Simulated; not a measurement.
## VSi (model structure, from the CsCl type, Pm-3m, No. 221)

These are PBE-D3(BJ) (PAW) values and carry that method's errors.

Settings: plane-wave cutoff 500 eV, 14×14×14 k mesh, Fermi–Dirac smearing 0.05 eV, scalar-relativistic PAW data made under PBE.

Cell (relaxed at this level):

VSi is modelled in the cubic space group Pm-3m (No. 221), the CsCl type structure, Pearson symbol cP2. Lattice parameters: a = b = c = 2.9282 Å, α = β = γ = 90.00°. V on 1a sees 8 Si at 2.536 Å and 6 V at 2.928 Å. Si on 1b has 8 V at 2.536 Å and 6 Si at 2.928 Å. (Neighbours: up to the widest gap in distance over summed covalent radii, below 1.35, at either atom; cation-cation and far metal-metal contacts left out.)

```json
{
 "magnetic moment (largest site, within a sphere)": "0.00 μB",
 "band_gap": "zero (no gap)"
}
```

Note: the starting moments vanished in the run, and other orders were not tried; the cell keeps the symmetry of its start, so it can be a saddle point.

Moments are spin moments.

Computed values are for the static lattice.

A model structure was made by putting elements into a prototype or built by hand; it is no filed structure, need not be a known phase, and can be a saddle point held by its symmetry.
